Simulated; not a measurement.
The reference is BaTe in the rock salt structure (space group Fm-3m, No. 225; a = 7.064 Å). Axes: x, y, z lie along the cube axes.

Method: PBE, no SOC.

For the base:

```
Quantity              Result
-------------------  -------
Smallest direct gap  2.01 eV
```

Now apply this change: the cell is stretched by 3.00 % along z with no lateral relaxation; the atoms relax in the strained cell.

**Question.** What happens to the stress and smallest direct gap?

**Answer.** The stress (xx, yy, zz, yz, xz, xy; compression positive) comes out as (-0.28, -0.28, -1.64, 0.00, 0.00, 0.00) GPa; the smallest direct gap stays essentially unchanged (2.01 eV against 2.02 eV).

Spin-orbit coupling, missing from the scalar runs, can matter with Te. Whether these cells are dynamically stable was not tested.
